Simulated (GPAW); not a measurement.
## A series of runs on NbN (Fm-3m, 2 atoms in the cell)

```xyz
2
Lattice="0.0000 2.1884 2.1884 2.1884 0.0000 2.1884 2.1884 2.1884 0.0000" Properties=species:S:1:pos:R:3 pbc="T T T"
Nb     2.1884     2.1884     2.1884
N      0.0000     0.0000     0.0000
```

Base run A: PBE, GPAW PAW datasets PBE (gpaw-data 1.0.1) (GPAW 25.7.0), self-consistent single point.

Its settings: mode = pw; ecut = 900 eV; xc = PBE; kpts = 9 9 9; mesh shift (steps) = 0 0 0; occupations.name = methfessel-paxton; occupations.width = 0.1 eV; occupations.order = 1; nbands = -10; convergence.forces = 0.001 eV/Å; symmetry.symmorphic = false; symmetry.tolerance = 0.0005; maxiter = 100.

The starting cell comes from a database of computed structures (which also holds hypothetical and non-ambient phases and stackings), without a prior relaxation at this level. Its lattice was rescaled by a random factor within 2.5 % of one. Spin polarisation is off.

ΔF is the free energy per atom less that of run A. A dash stands where there is no value to compare (another energy zero or no entropy term, no result, no spin, no clean gap, or a mesh too coarse for one). 

Run A gave: iterations 12; ending converged.

Runs:
- B: mixer.beta, mixer.nmaxold = 0.05, 1
- C: mixer.beta, mixer.nmaxold = 0.05, 2
- D: mixer.beta, mixer.nmaxold = 0.05, 3
- E: mixer.beta, mixer.nmaxold = 0.05, 8
- F: mixer.beta, mixer.nmaxold = 0.05, 12
- G: mixer.beta, mixer.nmaxold = 0.05, 16

Q: Which runs reach the base run's state, and which is quickest in iterations?

A: Runs C, D, E, F, G reached the same state as A (within 1 meV/atom). Runs B gave no result. The fewest iterations to that state were 12 (A, E, F, G); the most were 53.

```
run  ΔF (meV/atom)  iterations         ending
---  -------------  ----------  -------------
A             0.00          12      converged
B                –         100  not converged
C             0.00          53      converged
D             0.00          32      converged
E             0.00          12      converged
F             0.00          12      converged
G             0.00          12      converged
```
